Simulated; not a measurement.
Ge2Sb2Te5 in the Petrov stacking, one of several proposed layer orders, with Ge rather than Sb nearest the van der Waals gap (space group P-3m1, No. 164)

```cif
data_Ge2Sb2Te5
_chemical_formula_sum 'Te5 Sb2 Ge2'
_space_group_name_H-M_alt 'P-3m1'
_space_group_IT_number 164
_space_group_name_Hall '-P 3 2"'
_cell_length_a 4.21328
_cell_length_b 4.21328
_cell_length_c 17.68942
_cell_angle_alpha 90.000
_cell_angle_beta 90.000
_cell_angle_gamma 120.000
loop_
_atom_site_label
_atom_site_type_symbol
_atom_site_symmetry_multiplicity
_atom_site_Wyckoff_symbol
_atom_site_fract_x
_atom_site_fract_y
_atom_site_fract_z
_atom_site_occupancy
Te1 Te 1 a 0.00000 0.00000 0.00000 1
Sb1 Sb 2 d 0.66667 0.33333 0.11386 1
Te2 Te 2 d 0.33333 0.66667 0.21235 1
Ge1 Ge 2 c 0.00000 0.00000 0.33457 1
Te3 Te 2 d 0.66667 0.33333 0.41382 1
```

Method: r2SCAN+rVV10 (PAW, without spin-orbit coupling). k-mesh 13×13×3 (Γ-centred); smearing 0.05 eV (Fermi–Dirac).

```json
{
 "volume_per_atom": "30.22 Å³",
 "density": "6.27 g/cm³",
 "band_gap": "zero",
 "total_energy": "-6284.717 eV/atom (σ→0; compares only within this code and set-up)"
}
```

With Sb and Te present, leaving out spin-orbit coupling can change the band edges. Stability against distortions was not tested. All final runs are without spin polarisation. The zero or small gap of Ge2Sb2Te5 can change with the layer order and the level of theory.
